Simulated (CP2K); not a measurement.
## Several settings converged on RuO2 (Cmm2, 6 atoms in the cell)

```
RuO2
1.0
    4.50347     0.00000     0.00000
    0.00000     4.50347     0.00000
    0.00000     0.00000     3.11933
Ru O
2 4
Direct
  0.00000   0.00000   0.01603
  0.50000   0.50000   0.50000
  0.30600   0.30600   0.00000
  0.80600   0.19400   0.50000
  0.19400   0.80600   0.50000
  0.69400   0.69400   0.00000
```

Base method: PBEsol, GPW, DZVP-MOLOPT-SR-GTH basis, GTH-PBE potentials (GTH_POTENTIALS) in CP2K 2026.2.

Base settings: CUTOFF = 500 Ry; REL_CUTOFF = 50 Ry; SMEAR/METHOD = GAUSSIAN; SIGMA = 0.1 eV; KPOINTS/SCHEME = MONKHORST-PACK 3 3 4; GAMMA_CENTERED = T; XC_FUNCTIONAL = PBE:PBESOL; Ru/BASIS_SET = DZVP-MOLOPT-SR-GTH-q16; Ru/POTENTIAL = GTH-PBE-q16; O/BASIS_SET = DZVP-MOLOPT-SR-GTH-q6.

Core times come from one kind of shared machine, to one figure; runs under 30 s give none.

**The cutoff of the density grid**

The second cell is the first with its lattice scaled by 0.98.

The mesh stays at the base's, so the ladder's end is converged at best in this setting alone.

Only quantities that move along the ladder and can be compared are tabulated.

| CUTOFF | free energy less the last step's (meV/atom) | energy of the compressed cell less the first (meV/atom) | pressure (GPa) | largest difference of a force vector from the last step's (eV/Å) | core time / last (rough) |
|---|---|---|---|---|---|
| 180 Ry | -1.70 | 35.78 | -3.44 | 0.213 | 0.5 |
| 220 Ry | -3.51 | 23.71 | -3.38 | 0.157 | 0.6 |
| 280 Ry | -1.48 | 20.79 | -3.54 | 0.177 | 0.6 |
| 350 Ry | 0.69 | 20.12 | -3.74 | 0.008 | 0.7 |
| 450 Ry | 0.24 | 20.08 | -3.75 | 0.068 | 0.5 |
| 500 Ry | 0.63 | 19.90 | -3.74 | 0.043 | 0.9 |
| 1200 Ry | 0.00 | 20.09 | -3.75 | 0.000 | 1 |

Coarsest CUTOFF that holds the forces within 0.02 eV/Å: not settled: the last two steps still differ by 0.043 eV/Å, over half the tolerance, so the ladder does not show it.

Coarsest CUTOFF that holds the pressure within 0.05 GPa of the last step, with all finer ones: 350 Ry; the step before is off by 0.21 GPa.

Coarsest CUTOFF that holds the free energy within 2 meV/atom of the last step, with all finer ones: 280 Ry; the step before is off by 3.5 meV/atom.

The energy difference between the two cells stays within 1 meV/atom of the last step's from 280 Ry on, the total only from 350 Ry on. The errors of the two cells need not cancel: at 180 Ry the difference is 35.78 meV/atom against 20.09 at the last step, though the total is off by only 1.70 meV/atom.

**The setting basis**

Level of the last step: DFT PBEsol, GPW, TZV2P-MOLOPT-PBE-GTH basis, GTH-PBE potentials (POTENTIAL_UZH).

Moved along: ADDED_MOS, Ru/BASIS_SET, O/BASIS_SET and the potential file (GTH_POTENTIALS for the MOLOPT-SR sets, POTENTIAL_UZH for the MOLOPT-PBE sets), so differences between the two families are not due to the basis alone.

The second cell is the first with its lattice scaled by 0.98.

The mesh stays at the base's, so the ladder's end is converged at best in this setting alone.

The sets are ordered by size and need not be nested.

Only quantities that move along the ladder and can be compared are tabulated.

```csv
basis (functions),energy of the compressed cell less the first (meV/atom),pressure (GPa),largest difference of a force vector from the last step's (eV/Å),core time / last (rough)
SZV-MOLOPT-SR-GTH-q16; SZV-MOLOPT-SR-GTH-q6 (36),81.77,10.88,0.599,–
DZVP-MOLOPT-PBE-GTH-q16; DZVP-MOLOPT-PBE-GTH-q6 (104),25.43,-2.48,0.022,0.4
DZVP-MOLOPT-SR-GTH-q16; DZVP-MOLOPT-SR-GTH-q6 (104),19.90,-3.74,0.026,0.7
TZVP-MOLOPT-PBE-GTH-q16; TZVP-MOLOPT-PBE-GTH-q6 (138),23.84,-2.86,0.021,0.6
TZV2P-MOLOPT-PBE-GTH-q16; TZV2P-MOLOPT-PBE-GTH-q6 (200),22.83,-3.09,0.000,1
```

Coarsest basis (functions) that holds the forces within 0.01 eV/Å: not settled: the last two steps still differ by 0.021 eV/Å, over half the tolerance, so the ladder does not show it.

Coarsest basis (functions) that holds the pressure within 1 GPa of the last step, with all finer ones: DZVP-MOLOPT-PBE-GTH-q16; DZVP-MOLOPT-PBE-GTH-q6 (104), at about 0.4 of the last step's time; the step before is off by 14 GPa.

Coarsest basis (functions) that holds the energy of the compressed cell less the first within 2 meV/atom: not settled: the last two steps still differ by 1.0 meV/atom, over half the tolerance, so the ladder does not show it.

On the base run: the starting cell has typed, rounded lattice constants, without a prior relaxation at this level. Its lattice was rescaled by up to half a per cent. One atom was moved a little off its site on purpose. Spin polarisation is off. Values carry the incompleteness of an atom-centred basis. The potentials were made for another functional than the one used. In the base run, with a pressure of about -4 GPa the cell is away from its equilibrium volume at this level. In the base run, forces exceed 1 eV/Å. Without a gap this mesh is coarse (it stands for a supercell whose shortest vector is 12 Å).
